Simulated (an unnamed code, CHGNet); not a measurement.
**Ladder of methods for the lattice parameter a of cubic perovskite RbZnF3**

Reference value: 4.122 Å (measured, temperature not stated, no zero-point or thermal correction; as tabulated in Moreira and Dias (2007), arXiv:cond-mat/0703451).

```csv
level (code),value (Å),difference (%)
CHGNet 0.3.0,4.188,+1.60
PBE (unnamed code),4.188,+1.60
PBE-D4 (unnamed code),4.164,+1.02
r²SCAN (unnamed code),4.107,-0.36
PBE0 (unnamed code),4.135,+0.32
```

The reference's temperature isn't stated, so close values are not ranked against it. Off by more than 1.25 %, or 1.75 % on the side where a correction would as a rule narrow the miss (bounds picked here): PBE (+1.60 %), CHGNet 0.3.0 (+1.60 %).

The reference isn't brought to a static lattice, while the calculations are for one, so the differences are not the levels' errors alone. A static lattice is as a rule a little smaller than the measured one.  Cutoffs and k meshes differ between the levels. The unnamed code's density-functional and Hartree–Fock values are scalar-relativistic unless marked +SOC, with PAW data made under PBE.

Machine-learned potentials (CHGNet 0.3.0) are trained on DFT data: a solid inside that data is no test of them.

Differences are worked out from the printed values.

The unnamed code is a program for electronic structure.
